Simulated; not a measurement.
Cell and atoms of molten C60N6: The frame is taken from the liquid, at a set temperature of 4300 K (mean kinetic temperature of the stretch 5073 K), run with the CHGNet potential and a short-range wall. N atoms were pushed apart under 1.9 Å during the dynamics, to hinder bonds among them. The volume is set by the preparation, not predicted. It is a model cell: composition and starting density were chosen by hand, and all elements were melted together. Levels lie close to the Fermi energy in this frame, and no moments were tried. The stretch lasted under a few ps.

```yaml
crystal:
  lattice:
    - [8.37766, 0.00000, 0.00000]
    - [0.00000, 8.37766, 0.00000]
    - [0.00000, 0.00000, 8.37766]
  atoms:
    - { symbol: C, position: [0.89544, 0.32440, 0.93210] }
    - { symbol: C, position: [0.33689, 0.04572, 0.23968] }
    - { symbol: C, position: [0.59572, 0.32681, 0.31031] }
    - { symbol: C, position: [0.75144, 0.28981, 0.25861] }
    - { symbol: C, position: [0.20861, 0.94490, 0.84672] }
    - { symbol: C, position: [0.59728, 0.55721, 0.56478] }
    - { symbol: C, position: [0.73863, 0.75203, 0.48269] }
    - { symbol: C, position: [0.48452, 0.76175, 0.80161] }
    - { symbol: C, position: [0.48489, 0.83656, 0.41122] }
    - { symbol: C, position: [0.58566, 0.16404, 0.70455] }
    - { symbol: C, position: [0.12867, 0.76955, 0.91865] }
    - { symbol: C, position: [0.97470, 0.74587, 0.30030] }
    - { symbol: C, position: [0.06357, 0.85022, 0.26914] }
    - { symbol: C, position: [0.47030, 0.27896, 0.76696] }
    - { symbol: C, position: [0.64135, 0.24349, 0.14335] }
    - { symbol: C, position: [0.26558, 0.55455, 0.11313] }
    - { symbol: C, position: [0.46186, 0.35108, 0.91622] }
    - { symbol: C, position: [0.17512, 0.57517, 0.59775] }
    - { symbol: C, position: [0.58305, 0.66011, 0.24203] }
    - { symbol: C, position: [0.86445, 0.17645, 0.47214] }
    - { symbol: C, position: [0.03707, 0.80821, 0.63764] }
    - { symbol: C, position: [0.64226, 0.04635, 0.63079] }
    - { symbol: C, position: [0.15530, 0.89479, 0.53955] }
    - { symbol: C, position: [0.24860, 0.17817, 0.96055] }
    - { symbol: C, position: [0.81310, 0.78439, 0.34487] }
    - { symbol: C, position: [0.23158, 0.70795, 0.04402] }
    - { symbol: C, position: [0.21056, 0.81560, 0.38917] }
    - { symbol: C, position: [0.28012, 0.89837, 0.67786] }
    - { symbol: C, position: [0.37451, 0.29326, 0.45122] }
    - { symbol: C, position: [0.30269, 0.54983, 0.26877] }
    - { symbol: C, position: [0.98841, 0.29928, 0.07872] }
    - { symbol: C, position: [0.37148, 0.32949, 0.63980] }
    - { symbol: C, position: [0.14569, 0.07564, 0.50773] }
    - { symbol: C, position: [0.37726, 0.79663, 0.04454] }
    - { symbol: C, position: [0.74630, 0.10004, 0.50098] }
    - { symbol: C, position: [0.52550, 0.60383, 0.06928] }
    - { symbol: C, position: [0.04947, 0.65904, 0.63820] }
    - { symbol: C, position: [0.12086, 0.07846, 0.83579] }
    - { symbol: C, position: [0.77224, 0.73308, 0.18018] }
    - { symbol: C, position: [0.11458, 0.14805, 0.64030] }
    - { symbol: C, position: [0.97900, 0.70054, 0.92043] }
    - { symbol: C, position: [0.93342, 0.71535, 0.77019] }
    - { symbol: C, position: [0.27684, 0.17891, 0.39800] }
    - { symbol: C, position: [0.82831, 0.69415, 0.01889] }
    - { symbol: C, position: [0.72431, 0.21886, 0.80566] }
    - { symbol: C, position: [0.46720, 0.56958, 0.28346] }
    - { symbol: C, position: [0.22274, 0.64868, 0.42713] }
    - { symbol: C, position: [0.29088, 0.46706, 0.69021] }
    - { symbol: C, position: [0.50204, 0.30454, 0.08372] }
    - { symbol: C, position: [0.92597, 0.27652, 0.22265] }
    - { symbol: C, position: [0.89127, 0.21999, 0.79742] }
    - { symbol: C, position: [0.96776, 0.22156, 0.66270] }
    - { symbol: C, position: [0.74637, 0.57559, 0.93785] }
    - { symbol: C, position: [0.43721, 0.46512, 0.04222] }
    - { symbol: C, position: [0.29952, 0.07444, 0.07704] }
    - { symbol: C, position: [0.56132, 0.92333, 0.55742] }
    - { symbol: C, position: [0.44335, 0.83892, 0.68385] }
    - { symbol: C, position: [0.36484, 0.88802, 0.31179] }
    - { symbol: C, position: [0.62328, 0.70086, 0.87644] }
    - { symbol: C, position: [0.47969, 0.39221, 0.42847] }
    - { symbol: N, position: [0.47787, 0.63209, 0.47790] }
    - { symbol: N, position: [0.17120, 0.28476, 0.02972] }
    - { symbol: N, position: [0.69715, 0.77366, 0.62479] }
    - { symbol: N, position: [0.69684, 0.48451, 0.64876] }
    - { symbol: N, position: [0.75702, 0.42286, 0.93490] }
    - { symbol: N, position: [0.39015, 0.94254, 0.97680] }
```

These are PBE-D3(BJ), scalar-relativistic without spin-orbit coupling (plane waves to 420 eV, PAW) values and carry that method's errors. Sampling: one k-point at (1/4, 1/4, 1/4); Fermi-Dirac width 0.1 eV; no spin polarisation. One k-point is coarse where levels lie close to the Fermi energy, as here: forces can move by some tenths of an eV/Å on a denser mesh.

Question: What static pressure (without the ions' kinetic part) does the frame have on this sampling and cutoff?

Answer: 11.45 GPa

Question: Give the DFT forces beside those of the CHGNet potential, and the mean absolute difference of the components.

Answer: 
```
atom     Fx     Fy     Fz  Fx CHGNet  Fy CHGNet  Fz CHGNet
----  -----  -----  -----  ---------  ---------  ---------
C1     0.30   2.15   3.92      -0.78       2.30       1.76
C2    -2.37   3.36   0.85      -1.94       3.40       2.11
C3     3.55   0.25   2.23       1.96      -0.56       1.17
C4     1.37   0.61  -1.27       1.37       0.12      -0.57
C5     1.78  -7.38  -2.66       0.34      -8.01      -2.34
C6     0.46  -2.83   0.60       0.95      -2.24       1.88
C7     1.53   1.72   1.17       2.21       0.88       1.30
C8     6.27  -6.01   8.10       6.30      -6.23       6.35
C9     3.14   1.00   1.87       2.41       0.25       2.98
C10    0.58   8.43  11.07       1.29       7.54       8.41
C11    2.83   0.61   5.68       3.06       0.86       3.07
C12   -6.52  -4.14   3.31      -6.16      -4.67       1.58
C13    9.21   4.83  -1.69       7.61       4.47      -0.02
C14   -1.20  -1.99  -2.94      -0.85      -0.46      -0.71
C15   -2.89   1.07   1.12      -2.11       1.59       1.99
C16    0.10  -1.95  -1.18       0.23      -0.95      -1.95
C17    0.69  -3.08   1.97       0.14      -2.81      -0.81
C18    6.44  -4.14  -3.17       6.06      -3.34      -2.70
C19    4.68   0.90  -9.63       5.82       1.80      -9.93
C20    6.17   3.32   2.39       5.73       3.46       2.81
C21   -3.38   5.28  -1.18      -3.18       3.74      -0.37
C22    1.79  -3.32  -9.20       1.13      -2.77      -8.08
C23    2.19   3.91   1.34       2.11       2.92       0.92
C24   -4.15  -0.29  -1.39      -5.80      -0.64      -0.95
C25    1.13  -2.64  -2.91       0.94      -1.17      -2.34
C26   -0.33   1.62  -2.96       0.05       0.16      -1.58
C27   -1.16   0.80  -0.98      -0.49       0.76      -1.85
C28    0.99  -0.57   1.09      -0.09       0.26       1.13
C29   -7.99  -5.46   6.33      -6.46      -4.66       5.78
C30   -2.29   2.31   2.92      -2.52       2.45       4.78
C31    2.56  -0.32  -2.74       3.44      -0.96      -1.62
C32   -2.81   3.59   0.96      -2.64       2.81       1.95
C33    6.22  -0.47  -4.97       4.65       0.18      -4.02
C34    0.58  -0.85   0.30       0.22      -0.54       0.16
C35   -2.43  -2.91   2.04      -3.06      -2.78       2.07
C36    2.33   6.19  -1.15       2.48       5.20       0.11
C37   -4.21  -4.25   3.52      -3.61      -3.05       3.28
C38    1.84   3.13  -1.63       4.15       4.51      -2.11
C39   -3.45  -1.31   1.44      -3.32      -1.19       2.37
C40   -4.55   3.52   8.50      -3.00       1.74       8.34
C41   -0.95   2.75   4.35      -1.35       2.18       1.92
C42    1.83  -0.20  -9.52       2.95       0.28      -6.32
C43   -2.71  -6.76  -2.37      -2.23      -6.82      -2.52
C44    2.98   1.24   5.19       1.79      -0.14       2.83
C45   -1.53  -1.39  -1.48      -2.20      -1.16      -1.47
C46   -0.89  -1.19   7.81      -2.15      -1.52       8.28
C47    1.01  -4.77  -0.69       0.52      -4.67      -2.10
C48   -4.22   1.01  -3.17      -2.70       0.60      -3.12
C49    0.00   0.72  -5.38       0.40      -1.18      -2.78
C50   -2.47   0.83   2.09      -2.58       0.74       1.49
C51   -4.44   1.51   3.49      -3.36       0.62       2.38
C52    3.54  -1.30  -8.57       0.80      -1.20      -8.43
C53   -6.18   1.86  -2.08      -3.50       2.08      -1.42
C54   -2.63   0.24  -0.73      -3.96       1.55      -0.77
C55    6.07  -5.67   2.90       5.48      -5.95       1.34
C56   -3.51  -5.91   1.27      -2.57      -7.69       2.36
C57   -5.37   6.02  -6.44      -3.45       5.18      -5.03
C58   -1.08   0.78   0.03      -1.08       0.80       0.09
C59   -2.61  -2.72   0.82      -2.96      -1.63       1.92
C60   10.82   2.17  -5.33      10.17       1.77      -7.31
N61   -0.61   0.62   0.12       1.18       1.58      -1.01
N62   -5.30   5.11   3.49      -4.50       4.17       1.97
N63    2.18   1.18  -3.35       1.05       2.55      -4.64
N64   -2.19   1.64  -3.15      -3.52       2.14      -3.86
N65    2.54  -2.79  -1.29       2.20      -0.86      -0.42
N66   -3.25   0.38   0.93      -3.08       2.23       2.27
```
(forces in eV/Å)
Mean absolute difference 0.866 eV/Å against an r.m.s. DFT component of 3.76 eV/Å.
